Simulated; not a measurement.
Input:

```
CELL_PARAMETERS angstrom
      4.31114     0.00000     0.00000
      0.00000     4.31114     0.00000
      2.15557    -2.15557     3.21841
ATOMIC_POSITIONS crystal
  Si 0.00000 0.00000 0.00000
  Mg 0.75000 0.75000 0.50000
  Mg 0.25000 0.25000 0.50000
```

No spin polarisation.

Calculations: unnamed code, r2SCAN, PAW, cutoff 500 eV, no spin-orbit coupling, earlier PAW set. k-mesh 9×9×9 (Γ-centred); smearing 0.05 eV (Fermi–Dirac).

Question: Predict the in-plane stress, band gap, space group and gap character.

Answer: The mean in-plane stress (compression positive) comes out as +6.2 GPa and the band gap is 0.20 eV. The space group is I4/mmm (No. 139) and the gap character is indirect, Γ → X.

The cells carry an imposed strain or load. Stability against distortions was not tested. The cell was made from Mg₂Si (space group Fm-3m, No. 225) by this change: biaxial strain −3.83 %, plane normal [001], relaxed out of plane. The zero or small gap of Mg2Si under biaxial strain −3.83 %, plane normal [001], relaxed out of plane can change with the level of theory.
